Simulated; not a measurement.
```
CELL_PARAMETERS angstrom
     24.00000     0.00000     0.00000
      0.00000    24.50000     0.00000
      0.00000     0.00000     2.68350
ATOMIC_POSITIONS crystal
  Mo 0.23759 0.40885 0.34578
  Mo 0.23759 0.59115 0.34578
  Mo 0.28821 0.32296 0.65421
  Mo 0.28302 0.50000 0.66280
  Mo 0.28821 0.67704 0.65421
  Mo 0.33803 0.40839 0.00000
  Mo 0.33803 0.59161 0.00000
  Mo 0.39151 0.31592 0.33719
  Mo 0.39264 0.50000 0.34290
  Mo 0.39151 0.68408 0.33719
  Mo 0.44937 0.23181 0.65421
  Mo 0.44632 0.40892 0.65710
  Mo 0.44632 0.59108 0.65710
  Mo 0.44937 0.76819 0.65421
  Mo 0.50000 0.31679 0.00000
  Mo 0.50000 0.50000 0.00000
  Mo 0.50000 0.68321 0.00000
  Mo 0.55063 0.23181 0.34579
  Mo 0.55368 0.40892 0.34290
  Mo 0.55368 0.59108 0.34290
  Mo 0.55063 0.76819 0.34579
  Mo 0.60849 0.31592 0.66281
  Mo 0.60736 0.50000 0.65710
  Mo 0.60849 0.68408 0.66281
  Mo 0.66197 0.40839 0.00000
  Mo 0.66197 0.59161 0.00000
  Mo 0.71179 0.32296 0.34579
  Mo 0.71698 0.50000 0.33720
  Mo 0.71179 0.67704 0.34579
  Mo 0.76241 0.40885 0.65422
  Mo 0.76241 0.59115 0.65422
```

Level of theory: PBE (plane waves to 420 eV, PAW). Mesh 1×1×22. No spin polarisation, so a magnetic state wasn't tested. Periodic along z alone, with about 11 Å of vacuum beside it. A model structure. Only distortions within the start's symmetry and period were free. Values not marked SOC lack spin–orbit coupling. Buckling under compression is shut out by symmetry and the short period.

### Question
Say what this body is, and give its properties.

### Answer
Bare Mo wire along [111], 31 atoms a period. An idealised model, cut from the bulk lattice.
| Property | Result |
|---|---|
| largest distance between nuclei across the axis | 13.36 Å |
| energy over the bulk Mo | +800 meV/atom |
| PBE gap | none (under 0.01 eV) |
| work function (PBE) | 4.12 eV |
| axial stiffness dF/dε | 492 nN |
